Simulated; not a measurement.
Consider AlAs in the zinc blende structure (space group F-43m, No. 216; a = 5.678 Å).

Now apply this change: 0.229 holes added to each cell, a density of 5.0×10^21 cm⁻³, with a uniform compensating background at fixed cell and a 300 K Fermi–Dirac width.

Calculations: unnamed code, r2SCAN, PAW, cutoff 500 eV, no SOC.

Base, band edges from the VBM (valence, conduction): X -2.22, 1.82; W -2.85, 4.72; L -0.84, 2.62; Γ 0.00, 2.63; K -1.84, 2.64; U -1.84, 2.64 eV.

**Question.** Give the band edges at the high-symmetry points of the new zone, measured from its valence-band maximum.

**Answer.** 
| point | valence edge (eV) | conduction edge (eV) |
|---|---|---|
| Γ | 0.00 | 2.70 |
| X | -2.18 | 1.99 |
| U | -1.80 | 2.79 |
| K | -1.80 | 2.79 |
| L | -0.83 | 2.72 |
| W | -2.77 | 4.85 |

The gap is 1.99 eV, indirect, Γ → X.

Carriers are added with a uniform compensating background; total energy and stress of such cells depend on the potential's zero and are not compared; many-body gap narrowing is missing at this level. Stability against distortions was not tested.
